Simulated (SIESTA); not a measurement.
A self-consistent single point of a (110) slab of Na (cut from a parent of space group no. 229; 4 atoms in the cell) with SIESTA

Level of theory: GGA PBE, numerical atomic orbitals DZP, PseudoDojo PBE standard norm-conserving potentials (rewritten from UPF to PSML) (SIESTA 5.4.2).

This input was run:

```
# files in the folder: Na.psml (PseudoDojo PBE standard)
SystemName  Na
SystemLabel na

NumberOfAtoms                4
NumberOfSpecies              1
%block ChemicalSpeciesLabel
  1 11 Na
%endblock ChemicalSpeciesLabel
LatticeConstant              3.707715 Ang
%block LatticeVectors
     1.000000000    0.000000000    0.000000000
    -1.333333064    0.942808981    0.000000000
     0.000000000    0.000000000    6.225395425
%endblock LatticeVectors
AtomicCoordinatesFormat      Ang
%block AtomicCoordinatesAndAtomicSpecies
     1.235905500    1.747833500    7.000006468  1
     0.000000000    0.000000000   10.027302047  1
    -2.471809500    1.747833500   13.054689953  1
     0.000000000    0.000000000   16.081985532  1
%endblock AtomicCoordinatesAndAtomicSpecies

XC.functional                GGA
XC.authors                   PBE
PAO.BasisSize                DZP
PAO.EnergyShift              0.01 Ry
MeshCutoff                   350 Ry
%block kgrid.MonkhorstPack
   14   0   0  0.0
    0  14   0  0.0
    0   0   1  0.0
%endblock kgrid.MonkhorstPack
OccupationFunction           FD
ElectronicTemperature        0.1 eV

MaxSCFIterations             150
SCF.Mixer.Method             Pulay
SCF.Mixer.Weight             0.25
SCF.Mixer.History            6
SCF.DM.Tolerance             1.0E-04
Diag.ParallelOverK           true
WriteForces                  true
```

Log, with long lists cut:

```
reinit: Reading from file input.fdf

reinit: System Name: Na
reinit: System Label: na

coor:   Atomic-coordinates input format  =     Cartesian coordinates
coor:                                          (in Angstroms)

siesta: Atomic coordinates (Bohr) and species
siesta:      2.33552   3.30293  13.22810  1        1
siesta:      0.00000   0.00000  18.94885  1        2
siesta:     -4.67104   3.30293  24.66979  1        3
siesta:      0.00000   0.00000  30.39055  1        4

siesta: System type = slab

initatomlists: Number of atoms, orbitals, and projectors:      4    36    32

siesta: ******************** Simulation parameters ****************************
redata: Spin configuration                          = none
redata: Time-Reversal Symmetry                      = T
redata: Number of Atomic Species                    =        1
redata: Mesh Cutoff                                 =   350.0000 Ry
redata: Net charge of the system                    =     0.0000 |e|
redata: Min. number of SCF Iter                     =        0
redata: Max. number of SCF Iter                     =      150
redata: SCF convergence failure will abort job
redata: SCF mix quantity                            = Hamiltonian
redata: Mix DM or H after convergence               =   F
redata: Recompute H after scf cycle                 =   F
redata: Mix DM in first SCF step                    =   T
redata: No kicks to SCF
redata: DM Mixing Weight for Kicks                  =     0.5000
redata: Require Harris convergence for SCF          =   F
redata: Harris energy tolerance for SCF             =     0.000100 eV
redata: Require DM convergence for SCF              =   T
redata: DM tolerance for SCF                        =     0.000100
redata: Require EDM convergence for SCF             =   F
redata: EDM tolerance for SCF                       =     0.001000 eV
redata: Require H convergence for SCF               =   T
redata: Hamiltonian tolerance for SCF               =     0.001000 eV
redata: Require (free) Energy convergence for SCF   =   F
redata: (free) Energy tolerance for SCF             =     0.000100 eV
redata: Using DFT-D3 dispersion                     =   F
redata: Using Saved Data (generic)                  =   F
redata: Method of Calculation                       = Diagonalization
redata: Electronic Temperature                      =  1160.4518 K
redata: Number of TDED substeps                     =        3
redata: Dynamics option                             = Single-point calculation
redata: Save all siesta data in one NC              =   F
redata: ***********************************************************************

%block SCF.Mixers
  Pulay
%endblock SCF.Mixers

%block SCF.Mixer.Pulay
  # Mixing method
  method pulay
  variant stable

  # Mixing options
  weight 0.2500
  weight.linear 0.2500
  history 6
%endblock SCF.Mixer.Pulay

DM_history_depth set to one: no extrapolation allowed by default for geometry relaxation
Size of DM history Fstack: 1
Total number of electrons:    36.000000
Total ionic charge:    36.000000

* ProcessorY, Blocksize:    1  37

* Orbital distribution balance (max,min):    36    36

k-point displ. along   1 input, could be:     0.00    0.50
k-point displ. along   2 input, could be:     0.00    0.50
 Kpoints in:          112 . Kpoints trimmed:          106

siesta: k-grid: Number of k-points = 106
siesta: k-points from Monkhorst-Pack grid
siesta: k-cutoff (effective) =    11.541 Ang
siesta: k-point supercell and displacements
siesta: k-grid:    14     0     0      0.000
siesta: k-grid:     0    14     0      0.000
siesta: k-grid:     0     0     1      0.000

diag: Algorithm                                     = D&C
diag: Parallel over k                               =   F
diag: Use parallel 2D distribution                  =   F
diag: Parallel block-size                           = 37
diag: Parallel distribution                         =     1 x     1
diag: Used triangular part                          = Lower
diag: Absolute tolerance                            =  0.100E-15
diag: Orthogonalization factor                      =  0.100E-05
diag: Memory factor                                 =  1.0000

superc: Internal auxiliary supercell:     9 x     5 x     1  =      45
superc: Number of atoms, orbitals, and projectors:    180   1620   1440

                        Single-point calculation

superc: Internal auxiliary supercell:     9 x     5 x     1  =      45
superc: Number of atoms, orbitals, and projectors:    180   1620   1440

outcell: Unit cell vectors (Ang):
        3.707715    0.000000    0.000000
       -4.943619    3.495667    0.000000
        0.000000    0.000000   23.081992

outcell: Cell vector modules (Ang)   :    3.707715    6.054672   23.081992
outcell: Cell angles (23,13,12) (deg):     90.0000     90.0000    144.7356
outcell: Cell volume (Ang**3)        :    299.1642
new_DM -- step:     1
Initializing Density Matrix...

Attempting to read DM from file... Failed...
DM filled with atomic data:

InitMesh: MESH = 48 x 60 x 324 = 933120
InitMesh: Mesh cutoff (required, used) =   350.000   466.822 Ry

stepf: Fermi-Dirac step function

        iscf     Eharris(eV)        E_KS(eV)     FreeEng(eV)     dDmax    Ef(eV) dHmax(eV)
   scf:    1    -4973.052428    -4972.080221    -4972.147462  0.476111 -2.944278  2.860740
   scf:    2    -4969.762871    -4971.773012    -4971.846134  0.125092 -2.636505  6.079604
   scf:    3    -4972.591675    -4972.441499    -4972.511502  0.060574 -2.793569  1.678244
   scf:    4    -4972.481464    -4972.465580    -4972.535303  0.029692 -2.804558  0.451635
   scf:    5    -4972.417873    -4972.457756    -4972.527119  0.016556 -2.914965  0.737243
   scf:    6    -4972.473978    -4972.471979    -4972.541581  0.009571 -2.849087  0.010537
   scf:    7    -4972.471977    -4972.471978    -4972.541585  0.000497 -2.850827  0.004326
   scf:    8    -4972.471983    -4972.471981    -4972.541586  0.000069 -2.851026  0.002025
   scf:    9    -4972.471982    -4972.471981    -4972.541586  0.000028 -2.851213  0.000259

SCF Convergence by DM+H criterion
max |DM_out - DM_in|         :     0.0000279329
max |H_out - H_in|      (eV) :     0.0002594022
SCF cycle converged after 9 iterations

Using DM_out to compute the final energy and forces

siesta: E_KS(eV) =            -4972.4720

siesta: E_KS - E_eggbox =     -4972.4720

siesta: Atomic forces (eV/Ang):
     1    0.000000    0.000000    0.011861
     2   -0.000000    0.000000    0.013337
     3   -0.000000   -0.000000   -0.013333
     4   -0.000000    0.000000   -0.011864
   Tot   -0.000000    0.000000    0.000000
   Max    0.013337
   Res    0.007286    sqrt( Sum f_i^2 / 3N )
   Max    0.013337    constrained

Stress tensor Voigt[x,y,z,yz,xz,xy] (kbar):        1.83        2.58        1.62       -0.00       -0.00        0.98
(Free)E + p*V (eV/cell)    -4972.9169
Target enthalpy (eV/cell)    -4972.5416

siesta: Program's energy decomposition (eV):
siesta: Ebs     =     -1129.657581
siesta: Eions   =      5955.320266
siesta: Ena     =       291.519786
siesta: Ekin    =      3030.400521
siesta: Enl     =     -1612.610759
siesta: Eso     =         0.000000
siesta: Edftu   =         0.000000
siesta: DEna    =        19.493743
siesta: DUscf   =         0.411898
siesta: DUext   =         0.000000
siesta: Ex      =      -706.233644
siesta: Ec      =       -40.133259
siesta: Exc     =      -746.366903
siesta: Eharris =     -4972.471982
siesta: Etot    =     -4972.471981
siesta: FreeEng =     -4972.541586

siesta: Stress tensor (static) (eV/Ang**3):
siesta:     0.001144    0.000610   -0.000000
siesta:     0.000610    0.001608   -0.000000
siesta:    -0.000000   -0.000000    0.001011

siesta: Cell volume =        299.164244 Ang**3

siesta: Pressure (static):
siesta:                Solid            Molecule  Units
siesta:          -0.00001366         -0.00001187  Ry/Bohr**3
siesta:          -0.00125443         -0.00108941  eV/Ang**3
siesta:          -2.00981703         -1.74542779  kBar

siesta: Electric dipole (a.u.)  =    0.000000    0.000000    0.000013
siesta: Electric dipole (Debye) =    0.000000    0.000000    0.000034
```

The run converged in 9 iterations.

The starting cell has typed, rounded lattice constants, without a prior relaxation at this level. The slab is cut from that crystal, and its faces are unrelaxed. Its lattice was rescaled by up to half a per cent. Values carry the incompleteness of an atom-centred basis.

Cost on one core of a shared machine: roughly 50 s.
